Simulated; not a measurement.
# How a calculation on B₄O₁₂Sc₃La (R32, 20 atoms in the cell) responds to its settings

```xyz
20
Lattice="4.9959 2.8844 2.7092 -4.9959 2.8844 2.7092 0.0000 -5.7688 2.7092" Properties=species:S:1:pos:R:3 pbc="T T T"
B      2.2547    -3.9053     4.0638
B      2.2547     3.9053     4.0638
B     -4.5095     0.0000     4.0638
O     -2.0582     3.5650     4.0638
O     -2.0582    -3.5650     4.0638
O      4.1165     0.0000     4.0638
Sc    -0.4869     2.8844     2.7092
Sc    -2.2545    -1.8639     2.7092
Sc     2.7414    -1.0205     2.7092
O      0.6989     1.2106     4.0638
O     -1.3979     0.0000     4.0638
O      0.6989    -1.2106     4.0638
O      2.9722    -2.7146     3.9158
O      0.8648     3.9313     3.9158
O     -3.8370    -1.2167     3.9158
O     -3.8370     1.2167     4.2118
O      2.9722     2.7146     4.2118
O      0.8648    -3.9313     4.2118
La     0.0000     0.0000     0.0000
B      0.0000     0.0000     4.0638
```

Base run A: LDA (PW92), default PAW files made with PBE, self-consistent single point.

Its settings: basis.ecutwfc = 420 eV; kpoints.mp_grid.grid = 3 3 3; hamiltonian.xc = lda; hamiltonian.pseudopotentials = {kind: paw} (the program's default PAW files); scf.occupations.method = gaussian; scf.occupations.width = 0.05 eV.

The starting cell comes from a database of published, mostly measured structures (it also holds non-ambient and calculated ones), without a prior relaxation at this level. Its lattice was rescaled by a random factor within 2.5 % of one. In the base run, with a pressure of about -15 GPa the cell is away from its equilibrium volume at this level. In the base run, forces exceed 1 eV/Å. The program's pressure includes its estimate of the finite-basis (Pulay) stress.

Runs:
- B: magnetization.noncollinear: default → true; magnetization.spin_orbit: default → true [LDA (PW92) with spin-orbit coupling]
- C: hamiltonian.pseudopotentials: {kind: paw} (the program's default PAW files) → {kind: paw_fr}; magnetization.noncollinear: default → true; magnetization.spin_orbit: default → false
- D: hamiltonian.xc: lda → pbesol; magnetization.noncollinear: default → true; magnetization.spin_orbit: default → true [PBEsol with spin-orbit coupling]

```tsv
run	pressure (GPa)	largest force (eV/Å)	gap on the mesh (eV)
A	-14.88	3.093	2.358
B	-14.88	3.093	2.357
C	-14.88	3.093	2.358
D	-10.29	3.032	2.398
```

Run D against A: The pressure goes from -14.88 to -10.29 GPa, the largest force goes from 3.093 to 3.032 eV/Å and the gap on the mesh goes from 2.358 to 2.398 eV.

Run B against A: The pressure stays at -14.88 GPa, the largest force stays at 3.093 eV/Å and the gap on the mesh hardly changes (2.358 to 2.357 eV).

Keys are those of the program.
